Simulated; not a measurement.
Consider a 32-atom cell of Ga(P,As) started in the zinc blende structure, site fractions P 0.375, As 0.625, short-range order -0.07 in the first shell of the mixed sites (0 is random, a negative value favours unlike neighbours), space group P1 at the end. Its start:

```yaml
crystal:
  lattice:
    - [-5.65477, 5.65466, 5.65447]
    - [5.65469, -5.65467, 5.65439]
    - [5.65426, 5.65416, -5.65447]
  atoms:
    - { symbol: Ga, position: [0.00025, 0.24094, 0.74995] }
    - { symbol: Ga, position: [0.99993, 0.49998, 0.49062] }
    - { symbol: Ga, position: [0.98932, 0.73998, 0.24986] }
    - { symbol: Ga, position: [0.23967, 0.99979, 0.75025] }
    - { symbol: Ga, position: [0.98984, 0.99990, 0.99016] }
    - { symbol: Ga, position: [0.26048, 0.26038, 0.51061] }
    - { symbol: Ga, position: [0.25150, 0.51112, 0.26110] }
    - { symbol: Ga, position: [0.51006, 0.75140, 0.74975] }
    - { symbol: Ga, position: [0.24795, 0.74883, 0.99836] }
    - { symbol: Ga, position: [0.49977, 0.98986, 0.50164] }
    - { symbol: Ga, position: [0.49978, 0.25087, 0.24996] }
    - { symbol: Ga, position: [0.74065, 0.49925, 0.74966] }
    - { symbol: Ga, position: [0.51060, 0.51088, 0.00129] }
    - { symbol: Ga, position: [0.74802, 0.75843, 0.49762] }
    - { symbol: Ga, position: [0.75170, 0.98923, 0.23876] }
    - { symbol: Ga, position: [0.75975, 0.24864, 0.00976] }
    - { symbol: As, position: [0.25186, 0.49929, 0.00193] }
    - { symbol: As, position: [0.25283, 0.75035, 0.74843] }
    - { symbol: As, position: [0.24776, 0.99814, 0.49904] }
    - { symbol: As, position: [0.50174, 0.25137, 0.99910] }
    - { symbol: As, position: [0.24736, 0.25102, 0.24963] }
    - { symbol: P, position: [0.50202, 0.50505, 0.75235] }
    - { symbol: P, position: [0.50267, 0.74980, 0.50247] }
    - { symbol: P, position: [0.74985, 0.99785, 0.99789] }
    - { symbol: As, position: [0.50245, 0.99870, 0.25064] }
    - { symbol: As, position: [0.75042, 0.24889, 0.75208] }
    - { symbol: As, position: [0.75079, 0.50395, 0.50059] }
    - { symbol: As, position: [0.99661, 0.75070, 0.00089] }
    - { symbol: P, position: [0.75023, 0.75037, 0.25075] }
    - { symbol: P, position: [0.99477, 0.99687, 0.74704] }
    - { symbol: As, position: [0.99935, 0.24842, 0.49842] }
    - { symbol: P, position: [0.00003, 0.49977, 0.24935] }
```

The mixing enthalpy is taken against the end members in the zinc blende type, relaxed in the same cell and mesh.

All values below come from PBE (plane waves to 420 eV, PAW). No spin–orbit coupling; PBE gaps are too small against experiment. Its k-point mesh 3×3×3, Fermi–Dirac width 0.01 eV.

```json
[
 {"end member": "GaP", "weight": "0.375", "volume per atom (Å³)": "20.88", "PBE gap (eV)": "1.57"},
 {"end member": "GaAs", "weight": "0.625", "volume per atom (Å³)": "23.70", "PBE gap (eV)": "0.16"}
]
```

Task: Predict the alloy's volume, bond lengths, mixing enthalpy and gap.

Result: 
- volume per atom = 22.59 Å³
- As–Ga bonds = 2.476 Å on average, from 2.461 to 2.490 (40)
- Ga–P bonds = 2.404 Å on average, from 2.386 to 2.415 (24)
- mixing enthalpy per site of the mixed sublattice = 12 meV
- departure of the mean lattice parameter from Vegard's line = under 0.15 %, inside the noise of the relaxations
- PBE gap over the mesh and listed points off it = 0.65 eV
